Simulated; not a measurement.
NiAs-type NiAs, treated with LDA (plane waves, PAW).

Run with plane-wave cutoff 520 eV, 18×18×12 k mesh (along the axes of the cell as run), Fermi–Dirac smearing 0.05 eV, no spin polarisation, scalar-relativistic PAW data made under PBE.

Shape and atoms are relaxed at each volume.

Pressure at four volumes; x = ln(V/13.493 Å³). One pressure is withheld.

```json
[
 {"V (Å³/atom)": "12.953", "x": "-0.0408", "P (GPa)": "7.48"},
 {"V (Å³/atom)": "13.493", "x": "0.0000", "P (GPa)": "0.00"},
 {"V (Å³/atom)": "13.762", "x": "0.0197", "P (GPa)": "-3.13"},
 {"V (Å³/atom)": "14.032", "x": "0.0392", "P (GPa)": "?"}
]
```

Task: Pass a parabola P(x) through the three rows shown, estimate the bulk modulus and its pressure derivative near zero pressure, and predict the withheld pressure.

Result: Slopes between the rows: (0.00 − (7.48))/(0.0000 − (-0.0408)) = -183.33 and (-3.13 − (0.00))/(0.0197 − (0.0000)) = -158.88 GPa. Their difference over the span 0.0605 is c = 24.45/0.0605 = 404.1 GPa, so P(x) = 7.48 + (-183.33)(x − (-0.0408)) + 404.1 (x − (-0.0408))(x − (0.0000)). At the middle row B = −dP/dx = −[-183.33 + 404.1 × 0.0408] = 166.8 GPa, and B′ = dB/dP = 2c/B = 4.8. At x = 0.0392 the parabola gives -5.92 GPa; the run gives -5.92 GPa. The Birch–Murnaghan fit to the energies at all volumes has B0 = 166 GPa and B′ = 4.8.

Note: the bulk modulus comes from volumes at which shape and atoms were relaxed.

The program is a code for electronic structure.
